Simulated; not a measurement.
## NbAs: Be on a Nb site, symmetric start

The parent structure is a 16-atom supercell of NbAs (space group I4_1md, No. 109; a = 3.439 Å, c = 11.593 Å) at its relaxed geometry.

Perturbation: a neutral Be on a Nb site, symmetric start, atoms relaxed at fixed cell.

Computed with DFT with PBEsol, PAW potentials and a 420 eV plane-wave cutoff, no spin-orbit coupling. Settings: 6×5×5 k-points, 0.05 eV Fermi–Dirac smearing.

The pressure goes from zero to -0.6 GPa and the energy gained by relaxation is 0.31 eV. The largest displacement of a host atom from its site in the perfect cell amounts to 0.11 Å and the shift of the substituted atom off its lattice site amounts to 0.84 Å.

The cell is small, so the values are those of an ordered compound at a high defect concentration; dilute-limit values will differ. The Be atom started on the lattice site, but the supercell with the defect has no symmetry (space group P1), so none held the atom there. All final runs are without spin polarisation. The defect cell is not spin-polarised.
